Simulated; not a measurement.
WC: pressure series

Consider WC (space group P-6m2, No. 187).

```yaml
crystal:
  lattice:
    - [2.91257, 0.00000, 0.00000]
    - [-1.45629, 2.52236, 0.00000]
    - [0.00000, 0.00000, 2.83670]
  atoms:
    - { symbol: W, position: [0.00000, 0.00000, 0.00000] }
    - { symbol: C, position: [0.66667, 0.33333, 0.50000] }
```

Cell and atoms are relaxed at each pressure.

The values are results of r2SCAN, spin-orbit coupling left out, earlier PAW set, not measurements.

| change | shortest interatomic distance | density |
|---|---|---|
| base | 2.200 Å | 15.61 g/cm³ |
| pressure −2 GPa | 2.203 Å | 15.53 g/cm³ |
| pressure −1 GPa | 2.202 Å | 15.57 g/cm³ |
| pressure 0.3 GPa | 2.199 Å | 15.62 g/cm³ |
| pressure 0.7 GPa | 2.199 Å | 15.63 g/cm³ |
| pressure 1.5 GPa | 2.197 Å | 15.66 g/cm³ |
| pressure 3 GPa | 2.195 Å | 15.72 g/cm³ |
| pressure 5 GPa | 2.191 Å | 15.80 g/cm³ |
| pressure 7.5 GPa | ___ | ___ |
| pressure 10 GPa | 2.183 Å | 15.98 g/cm³ |

Complete the table.


- pressure 7.5 GPa, shortest interatomic distance: 2.187 Å
- pressure 7.5 GPa, density: 15.89 g/cm³

Load acts through the strain it causes; cell and atoms are relaxed under it. No phonon test of stability was made. No other phases were tried under pressure. The final runs are not spin-polarised.
